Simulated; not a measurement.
## Cd: energy against volume

Cd (hcp, P6_3/mmc, 21.054 Å³/atom and stress up to 0.09 GPa in the relaxed cell, c along z) under hydrostatic pressure, with the cell free. PBEsol in a plane-wave DFT program (PAW, default set), 420 eV, 18×18×9 Γ-centred mesh, Fermi-Dirac smearing 0.05 eV; ions are relaxed, or left where forces stay under 0.02 eV/Å, within the symmetry of each cell.

Here V stands for volume and E for E less E0.

```
volume (Å³/atom)  E less E0 (meV/atom)  pressure (GPa)
----------------  --------------------  --------------
21.9409                           5.95           -2.00
21.4610                           1.28           -1.00
21.0536                           0.00           -0.02
20.7403                           0.86            0.90
20.3512                           4.53            2.10
19.5678                          20.78            4.50
18.6420                              ?               ?
```

Q: Fit E against V with the third-order Birch-Murnaghan form, a cubic in V^(-2/3), and predict the withheld value at V = 18.6420.

A: With u = V^(-2/3) - 0.132, the rows have u = -0.004406, -0.002511, -0.000846, 0.000472, 0.002155, 0.005712. Least squares gives E = 0.396 + 873.1·u + 479274·u² - 1265934·u³. Residuals (row less fit): -0.011, 0.034, -0.001, -0.055, 0.039, -0.004; standard error 0.054 (degrees of freedom: 2). Its minimum lies at u = -0.000908, so V0 = (0.131092)^(-3/2) = 21.07. There d²E/du² = 965400 and d³E/du³ = -7596000, so B0 = (4/9) × 21.07^(-7/3) × 965400 × 0.160218 = 56.1 GPa (the last factor turns the table's units into GPa), and B0' = 4 + (2/3) × 0.131092 × (-7596000)/965400 = 3.3. B0' rests on the cubic coefficient alone and has a standard error of 0.5 from these residuals. It isn't that of a smooth compression at fixed shape: between 2.10 and 4.50 GPa c falls from 5.50 to 5.26 Å while a grows from 2.923 to 2.930 Å, and this change of shape softens the crystal within the fitted rows. At the withheld row, u = 0.010235, so E = 0.396 + 873.1 × 0.010235 + 479274 × 0.010235² - 1265934 × 0.010235³ = 58.181 meV/atom. The calculation gives 59.24 meV/atom, 1.059 meV/atom above the prediction (1.8 % of the range of E in the table). The row lies outside the fitted rows, so this is an extrapolation. From the scatter of the fitted rows alone, a prediction at this place has a standard error of 0.638 meV/atom, so the miss is 1.7 times that.

In a metal these values are sensitive to mesh and smearing; energies are taken to zero smearing, stresses follow the free energy. Other structures, which can take over under pressure, weren't tried. The same form fitted to the pressure column gives B0' = 3.1; series where the two differ by over 0.4 aren't shown. Rows are the converged runs of the series near zero and its far end, less any whose ions stayed unrelaxed beside relaxed ones; series whose fitted rows scatter by over a few per cent of the range aren't shown in this form.
